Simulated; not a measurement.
The starting structures come from a database of crystals and need not be the phases stable at ambient conditions.

Crystal: In2O3 (R-3c, corundum, not sure to be the ambient phase, 10 atoms a cell, 12.8 Å³ an atom); both levels run on this one cell.

Complex bands along the normal of (001) by the program (plane waves, PAW, no spin-orbit coupling). r2SCAN gives a gap of 1.77 eV and a slowest mid-gap decay of 0.162 1/Å.

Q: What does PBE give on the same cell, and what does that do to the current through 2 nm?

A: Gap 1.19 eV, κ = 0.126 1/Å. The mid-gap transmission through 2 nm changes by exp(2 × 20 × (0.162 − 0.126)) = a factor of 4.2 against r2SCAN.

The program is an electronic-structure code.
